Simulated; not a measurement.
Defect: interstitial Li in alpha quartz, charge state +1. All values below come from PBE, PAW (plane waves to 420 eV).

Settings: 243 host sites, the relaxed PBE lattice, the Γ point alone, smearing 0.01 eV, spin-restricted, no image-charge correction. Energies are static. The charge state is imposed; whether it is stable for some Fermi level was not computed. Sites that were not tried may lie lower.

Barriers: single points on a 2×2×2 k-point mesh shifted by half a step along c at the bands' geometries.

The step: a direct jump of one Li atom; the atom moves 1.84 Å along (0.02, 0.03, -0.33) of the unit cell; the moving atom starts with neighbours 2 O at 1.96, 2 O at 1.98 Å and ends with 2 O at 1.96, 2 O at 1.98 Å.

**Question.** Predict the migration barrier of this step from PBE, PAW.

**Answer.** 0.14 eV, the same both ways. At the saddle the moving atom has neighbours 2 O at 1.92, 2 O at 2.18 Å. The saddle point's order was not checked, and it lies on a symmetry element of the cell, where a band can be held.
